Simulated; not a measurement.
Take Au in the fcc (Cu type) structure (space group Fm-3m, No. 225; relaxed with 0.1 eV smearing) as the base.

```yaml
crystal:
  lattice:
    - [0.00000, 2.06226, 2.06226]
    - [2.06226, 0.00000, 2.06226]
    - [2.06226, 2.06226, 0.00000]
  atoms:
    - { symbol: Au, position: [0.00000, 0.00000, 0.00000] }
```

Cartesian axes are those of the cell as printed.

All numbers come from r2SCAN (PAW, no SOC).

Strains are applied to the cell and any free atomic positions relax; under biaxial strain the out-of-plane vector relaxes too; under stress the whole cell relaxes.

One change was made to it. Results:

The energy goes up by 0.9 meV/atom; the shortest interatomic distance falls by 0.0145 Å, from 2.916 Å to 2.902 Å.

Task: What was done to the base?
A. uniaxial strain ε_zz = −1.00 %
B. biaxial strain −0.93 %, plane normal [001], relaxed out of plane
C. uniaxial strain ε_yy = +2.13 %
D. uniaxial stress, 1 GPa compression along z

Result: A, uniaxial strain ε_zz = −1.00 %. For comparison, the shortest interatomic distance in the other runs: uniaxial stress, 1 GPa compression along z gives 2.879 Å; uniaxial strain ε_yy = +2.13 % gives 2.916 Å; biaxial strain −0.93 %, plane normal [001], relaxed out of plane gives 2.889 Å.

Beyond what the load breaks, stability against distortions was not tested.
